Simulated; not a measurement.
Response to strain in HfC

Base system: HfC in the rock salt structure (space group Fm-3m, No. 225; relaxed with 0.1 eV smearing).

```
HfC
1.0
    0.00000     2.32568     2.32568
    2.32568     0.00000     2.32568
    2.32568     2.32568     0.00000
C Hf
1 1
Direct
  0.00000   0.00000   0.00000
  0.50000   0.50000   0.50000
```

Cartesian axes are those of the cell as printed.

Strains are applied to the cell and any free atomic positions relax; under biaxial strain the out-of-plane vector relaxes too; under stress the whole cell relaxes.

Computed with DFT with PBE, PAW potentials and a 420 eV plane-wave cutoff, spin-orbit coupling left out.

Notes on the quantities. energy relative to the base: free energy F.

```tsv
case	energy relative to the base	shortest interatomic distance
base	0 meV/atom	2.326 Å
biaxial strain +1.53 %, plane normal [110]	?	2.335 Å
biaxial strain −1.62 %, plane normal [111]	+11 meV/atom	2.307 Å
isotropic strain −4.59 %	+200 meV/atom	2.219 Å
isotropic strain −0.45 %	+1.7 meV/atom	2.315 Å
uniaxial strain ε_xx = −3.41 %	+26 meV/atom	2.246 Å
uniaxial strain ε_yy = −1.02 %	+2.1 meV/atom	2.302 Å
tensor shear ε_yz = −1.37 %	?	2.326 Å
uniaxial stress, 2 GPa tension along z	+0.3 meV/atom	2.324 Å
uniaxial stress, 0.5 GPa tension along z	0.0 meV/atom	2.325 Å
```

Some entries are withheld; estimate them.


- biaxial strain +1.53 %, plane normal [110], energy relative to the base: +9.4 meV/atom
- tensor shear ε_yz = −1.37 %, energy relative to the base: +5.0 meV/atom

A biaxial case was relaxed in a doubled cell and then solved in the primitive one. Beyond what the load breaks, stability against distortions was not tested. All final runs are without spin polarisation.
